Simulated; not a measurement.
A thermal frame of Al3Sc (Cu3Au type, fully ordered), cell Sc8Al24, with the crystal as the starting point [in the run: it stayed crystalline; mean temperature 1467 K (target 1460 K); density 2.82 g/cm³, volume +8 % from the start crystal's], from MD with PBE at 1460 K. Method: r2SCAN (plane waves, PAW).

| Property | Result |
|---|---|
| plane-wave cutoff | 500 eV |
| k-points | 2x2x2 mesh shifted by half a step |
| Fermi-Dirac width | 0.126 eV |
| spin | not polarised; no spin-orbit coupling |

A check of the k-sampling: on the last frame of the same run a denser mesh moved the PBE forces by 0.040 eV/Å rms, the static pressure by 0.10 GPa and the free energy by 5 meV/atom.

```xyz
32
Lattice="8.4050 0.0000 0.0000 0.0000 8.4050 0.0000 0.0000 0.0000 8.4050" Properties=species:S:1:pos:R:3 pbc="T T T"
Al     0.0434     1.4859     2.4106
Al     1.9061    -0.5721     2.1475
Al     1.7293     1.6800     0.1141
Sc    -0.3694    -0.5134     0.4528
Al    -0.2286     1.7925     6.6608
Al     1.8250    -0.2301     6.3226
Al     2.0060     1.7351     3.9516
Sc    -0.2345    -0.3633     4.3238
Al    -0.1521     5.7319     2.1775
Al     2.0024     3.6901     2.1751
Al     1.8344     5.4824     0.2044
Sc    -0.7627     3.8499     0.5677
Al    -0.3809     6.0973     6.4392
Al     1.6869     3.7243     6.4393
Al     2.0806     6.1917     4.4074
Sc    -0.3069     3.8306     4.1373
Al     4.0318     1.6993     2.0101
Al     6.0942    -0.1356     2.2905
Al     6.1653     1.4652    -0.0013
Sc     3.8410    -0.3593     0.0428
Al     3.8256     1.5019     6.5005
Al     5.9102    -0.3304     6.4940
Al     6.2387     1.7000     4.3265
Sc     4.0051    -0.0428     4.3261
Al     3.7988     6.0599     2.1304
Al     5.7822     3.6153     2.2615
Al     5.9086     5.9960     0.1061
Sc     3.9829     3.6058     0.0720
Al     3.5292     6.3181     6.4214
Al     5.9868     4.1099     6.4491
Al     5.9033     6.1525     4.1805
Sc     3.9901     3.6982     4.5119
```

Problem. Give the forces on atoms 5, 7, 8, 10, 11, 12, 13, 15, 17, 18, 20, 25, 26, 27, 30, 31 (eV/Å), the static pressure (no kinetic part).

Solution. 
```csv
atom,Fx Fy Fz
Al5,-0.446 -0.102 -0.796
Al7,-0.227 0.075 1.647
Sc8,0.083 -0.469 0.167
Al10,-0.421 0.473 0.219
Al11,-0.533 1.120 -0.505
Sc12,2.738 -1.142 -3.152
Al13,0.245 -0.707 0.056
Al15,-1.278 -1.076 -1.043
Al17,-0.611 -0.422 0.825
Al18,-0.473 -0.591 0.063
Sc20,0.170 -0.085 1.100
Al25,0.871 -0.928 0.440
Al26,-0.205 0.735 1.254
Al27,-0.356 -0.101 0.330
Al30,0.359 -0.515 -0.128
Al31,0.327 -0.775 0.340
```
- static pressure (no kinetic part): -1.88 GPa
